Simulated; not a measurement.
Starting structure for the (112) surface of TaAs in its 1x1 cell (cut with top plane 2 As, bottom plane 2 Ta), outermost plane spacing 0.37 Å in the ideal cut.

```
CELL_PARAMETERS angstrom
      4.89725     0.00000     0.00000
      0.00000     6.35806     0.00000
      0.00000     0.00000    28.00000
ATOMIC_POSITIONS crystal
  Ta 0.75000 0.35198 0.29160
  Ta 0.00000 0.85198 0.29160
  As 0.25000 0.49208 0.30487
  As 0.50000 0.99208 0.30487
  Ta 0.25000 0.20366 0.37230
  Ta 0.50000 0.70366 0.37230
  As 0.75000 0.34376 0.38558
  As 0.00000 0.84376 0.38558
  Ta 0.75000 0.05534 0.45301
  Ta 0.00000 0.55534 0.45301
  As 0.25000 0.19545 0.46629
  As 0.50000 0.69545 0.46629
  Ta 0.25000 0.90702 0.53371
  Ta 0.50000 0.40702 0.53371
  As 0.75000 0.04713 0.54699
  As 0.00000 0.54713 0.54699
  Ta 0.75000 0.75871 0.61442
  Ta 0.00000 0.25871 0.61442
  As 0.25000 0.89881 0.62770
  As 0.50000 0.39881 0.62770
  Ta 0.25000 0.61039 0.69513
  Ta 0.50000 0.11039 0.69513
  As 0.75000 0.75049 0.70840
  As 0.00000 0.25049 0.70840
```

These are PBE (plane waves to 420 eV, PAW) values and carry that method's errors.

Set-up: 24 atoms, As12Ta12, 11.7 Å thick at the start; mesh 8x6x1; 0.1 eV smearing; dipole correction on; all atoms relaxed; symmetry of the start imposed; no spin, no spin-orbit, no U.

Question: Which atoms move most when this structure relaxes, how far, and what energy is gained?

Answer: the energy falls by 1.34 eV. Moves over a fifth of the largest (Å, atoms counted from 1):

```json
[
 {"atom": "As3", "Δx": "0.05", "Δy": "0.02", "Δz": "-0.32"},
 {"atom": "As4", "Δx": "-0.05", "Δy": "0.02", "Δz": "-0.32"},
 {"atom": "Ta1", "Δx": "0.08", "Δy": "0.01", "Δz": "0.26"},
 {"atom": "Ta2", "Δx": "-0.08", "Δy": "0.01", "Δz": "0.26"},
 {"atom": "As23", "Δx": "-0.12", "Δy": "-0.03", "Δz": "0.15"},
 {"atom": "As24", "Δx": "0.12", "Δy": "-0.03", "Δz": "0.15"},
 {"atom": "Ta21", "Δx": "-0.10", "Δy": "-0.02", "Δz": "-0.14"},
 {"atom": "Ta22", "Δx": "0.10", "Δy": "-0.02", "Δz": "-0.14"},
 {"atom": "Ta5", "Δx": "-0.03", "Δy": "0.00", "Δz": "-0.13"},
 {"atom": "Ta6", "Δx": "0.03", "Δy": "0.00", "Δz": "-0.13"},
 {"atom": "As7", "Δx": "-0.04", "Δy": "-0.01", "Δz": "0.10"},
 {"atom": "As8", "Δx": "0.04", "Δy": "-0.01", "Δz": "0.10"},
 {"atom": "Ta17", "Δx": "0.01", "Δy": "0.01", "Δz": "0.07"},
 {"atom": "Ta18", "Δx": "-0.01", "Δy": "0.01", "Δz": "0.07"}
]
```

Path of the relaxation:

```
step  E − E_final (eV)  largest force component (eV/Å)
----  ----------------  ------------------------------
1                1.343                           1.799
2                0.301                           0.778
3                0.017                           0.179
4                0.002                           0.048
5                0.000                           0.020
```
